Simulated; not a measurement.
The starting structures come from a database of crystals and need not be the phases stable at ambient conditions.

 Where the default PAW files enter, the runs use the earlier of the program's two default sets.

# Evanescent states of MgTe (F-43m, zinc blende, not sure to be the ambient phase, 2 atoms a cell, 33.8 Å³ an atom) along the normal of (110)

Calculation: PBEsol (plane waves, PAW).

No gap correction and no spin-orbit coupling.

Energies count from the valence-band top; κ is the least over a 8×6 mesh across the current.

```json
[
 {"E (eV)": "0.06", "κ (1/Å)": "0.049", "where": "Γ"},
 {"E (eV)": "0.18", "κ (1/Å)": "0.083", "where": "Γ"},
 {"E (eV)": "0.30", "κ (1/Å)": "0.104", "where": "Γ"},
 {"E (eV)": "0.42", "κ (1/Å)": "0.118", "where": "Γ"},
 {"E (eV)": "0.54", "κ (1/Å)": "…", "where": "Γ"},
 {"E (eV)": "0.66", "κ (1/Å)": "…", "where": "Γ"},
 {"E (eV)": "0.78", "κ (1/Å)": "…", "where": "Γ"},
 {"E (eV)": "0.90", "κ (1/Å)": "…", "where": "Γ"},
 {"E (eV)": "1.02", "κ (1/Å)": "…", "where": "Γ"},
 {"E (eV)": "1.14", "κ (1/Å)": "…", "where": "Γ"},
 {"E (eV)": "1.26", "κ (1/Å)": "…", "where": "Γ"},
 {"E (eV)": "1.38", "κ (1/Å)": "…", "where": "Γ"},
 {"E (eV)": "1.50", "κ (1/Å)": "…", "where": "Γ"},
 {"E (eV)": "1.62", "κ (1/Å)": "…", "where": "Γ"},
 {"E (eV)": "1.74", "κ (1/Å)": "…", "where": "Γ"},
 {"E (eV)": "1.86", "κ (1/Å)": "0.121", "where": "Γ"},
 {"E (eV)": "1.98", "κ (1/Å)": "0.106", "where": "Γ"},
 {"E (eV)": "2.10", "κ (1/Å)": "0.087", "where": "Γ"},
 {"E (eV)": "2.22", "κ (1/Å)": "0.056", "where": "Γ"}
]
```

Task: Fill in the missing entries.

Result: 
- 0.54, κ (1/Å): 0.130
- 0.66, κ (1/Å): 0.138
- 0.78, κ (1/Å): 0.144
- 0.90, κ (1/Å): 0.149
- 1.02, κ (1/Å): 0.151
- 1.14, κ (1/Å): 0.152
- 1.26, κ (1/Å): 0.151
- 1.38, κ (1/Å): 0.149
- 1.50, κ (1/Å): 0.145
- 1.62, κ (1/Å): 0.139
- 1.74, κ (1/Å): 0.131
